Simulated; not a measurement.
**SnO, response to strain**

Consider SnO in the litharge type structure (space group P4/nmm, No. 129; a = 3.7934 Å, c = 4.7643 Å; layered, stacked along the Cartesian z axis). Axes: x, y, z lie along a, b, c of the conventional cell.

Strains are applied to the cell and any free atomic positions relax; under biaxial strain the out-of-plane vector relaxes too.

Computed with an electronic-structure code, r2SCAN+rVV10, PAW, cutoff 500 eV, no spin-orbit coupling.

Computed cases, in order: biaxial strain −0.73 %, plane normal [001]; biaxial strain −0.38 %, plane normal [001]; the unstrained base; biaxial strain +1.21 %, plane normal [001]; biaxial strain +1.80 %, plane normal [001].

Between which two neighbouring cases does the band gap open or close?

Between biaxial strain −0.38 %, plane normal [001] (zero) and the unstrained base (0.009 eV). The base sits almost exactly at the threshold: its gap is barely open, and becomes clear only under tensile strain. The whole series: biaxial strain −0.73 %, plane normal [001]: zero; biaxial strain −0.38 %, plane normal [001]: zero; the unstrained base: 0.009 eV; biaxial strain +1.21 %, plane normal [001]: 0.23 eV; biaxial strain +1.80 %, plane normal [001]: 0.33 eV.

The mesh was chosen for an insulator and is coarse for the gapless cases. No symmetry-breaking start was tried, so stability is untested. All final runs are without spin polarisation. Whether a small gap is open or closed can change with the level of theory.
